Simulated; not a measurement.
Results of dielectric-dependent PBEsol hybrid (PAW) for InSBr (model structure, started from the BiTeI type, P3m1, No. 156, 3 atoms in the cell).

Settings: plane-wave cutoff 460 eV, 9×9×4 k mesh (along the axes of the cell as run), Fermi–Dirac smearing 0.01 eV, exact-exchange fraction 0.173 as found, scalar-relativistic PAW data made under PBE.

Cell (relaxed with PBE-D3(BJ)):

```xyz
3
Lattice="3.8488 0.0000 0.0000 -1.9244 3.3332 0.0000 0.0000 0.0000 6.0935" Properties=species:S:1:pos:R:3 pbc="T T T"
In     0.0000     0.0000     5.5158
S      1.9244     1.1111     4.3004
Br     0.0000     2.2221     1.2698
```

**Question.** Estimate the band gap and smallest direct gap on the k points sampled that the calculation returns.

**Answer.** 
band gap: 3.12 eV
smallest direct gap on the k points sampled: 3.16 eV

Note: the relaxation could raise the start's symmetry but not lower it, so the cell can be a saddle point; cell and atoms aren't relaxed at this level (largest force component 0.43 eV/Å, pressure -1.9 GPa); the spacing of the layers is that of the PBE-D3(BJ) relaxation.

Spin–orbit coupling is not included.

Computed values are for the static lattice.

Computing time: around 7 core-minutes (rough).

A model structure was made by putting elements into a prototype or built by hand; it is no filed structure, need not be a known phase, and can be a saddle point held by its symmetry.
